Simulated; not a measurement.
The reference is PbTiO$_{3}$ in the cubic perovskite structure (space group Pm-3m, No. 221; a = 3.9195 Å).

Computed with PBEsol, PAW, 420 eV (scalar-relativistic without spin-orbit coupling), earlier PAW set.

Base values:

| Item | Result |
|---|---|
| Band gap | 1.58 eV |
| Hole mass | 0.22 mₑ along k, 0.74 mₑ across (at X) |
| Lattice parameter a | 392.0 pm |
| Width of the top valence band | 1.33 eV |

It is then changed as follows: cell and atoms relaxed at a pressure of 2.1 GPa.

Question: What happens to the band gap?

Answer: The band gap decreases by 0.02 eV, from 1.58 eV to 1.56 eV.

Question: Estimate the effect on the hole mass.

Answer: The hole mass goes from 0.22 mₑ along k, 0.74 mₑ across (at X) to 0.21 mₑ along k, 0.74 mₑ across (at X).

Question: What does the calculation give for the lattice parameter a after the change?

Answer: The lattice parameter a drops by 1.4 pm to 390.6 pm.

Question: Predict the new width of the top valence band.

Answer: The width of the top valence band rises by 0.04 eV to 1.37 eV.

With Pb present, leaving out spin-orbit coupling can change the band edges. Load acts through the strain it causes; cell and atoms are relaxed under it. Effective masses come from finite differences of ±0.01 Å⁻¹. Along k means along the line from Γ to the band edge. No phonon test of stability was made. The final runs are not spin-polarised. Many cubic perovskites are stable only at high temperature; tilts and polar distortions were not tested. This is not the structure that PbTiO3 has at room temperature and ambient pressure.
